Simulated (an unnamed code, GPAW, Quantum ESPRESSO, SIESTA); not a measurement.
CuAu (P4/mmm, 2 atoms in the cell) computed with different codes at matched settings

Self-consistent single point, at a second geometry (lattice scaled by 0.98). First geometry:

```xyz
2
Lattice="2.7803 0.0000 0.0000 0.0000 2.7803 0.0000 0.0000 0.0000 3.4931" Properties=species:S:1:pos:R:3 pbc="T T T"
Cu     1.3901     1.3901     1.7466
Au     0.0000     0.0000     0.0000
```

Shared settings, as the unnamed code writes them: kpoints.mp_grid.grid = 16 16 12; scf.occupations.method = gaussian; scf.occupations.width = 0.136 eV. Potentials and cutoffs stand in the table.

```tsv
code	model	ΔF from the first geometry (meV/atom)	pressure (GPa)	cutoff
unnamed code	PBE, default PAW files	137.4	36.52	420 eV
SIESTA	GGA PBE, numerical atomic orbitals DZP, PseudoDojo PBE standard norm-conserving potentials (rewritten from UPF to PSML)	127.1	34.02	grid 350 Ry
GPAW	PBE, GPAW PAW datasets PBE (gpaw-data 1.0.1)	154.3	39.86	800 eV
Quantum ESPRESSO	PBE, GBRV 1.5 ultrasoft (PBE) pseudopotentials	137.9	36.10	50 Ry
```

For GPAW (by 0.5 GPa) and Quantum ESPRESSO (by 0.6 GPa) the energy change implies a higher mean pressure, against the two pressures, than for the other programs: a sign of finite-basis (Pulay) stress.

On the unnamed code's run: spin-orbit coupling is off. Spin polarisation is off.

The spread over the programs that give each value: ΔF from the first geometry within 27.2 meV/atom; pressure within 5.84 GPa.

SIESTA uses small atom-centred bases, whose incompleteness enters pressures, forces and empty levels differently from a plane-wave cutoff. The unnamed code's pressure is given at a fixed set of plane waves, as the other plane-wave codes print theirs; with its correction for the finite basis it is 36.65 GPa. In the pressure, SIESTA (by 2.51) and GPAW (by 3.34) lie more than 1 GPa from the median of the plane-wave programs.

The starting cell comes from a database of computed structures (which also holds hypothetical and non-ambient phases and stackings), without a prior relaxation at this level. Its lattice was rescaled by a random factor within 2.5 % of one. For this run, on top of that: lattice scaled by 0.98.

Left out of this page: Elk and FLEUR (not drawn, or without a comparable value).

Keys are those of the unnamed code.
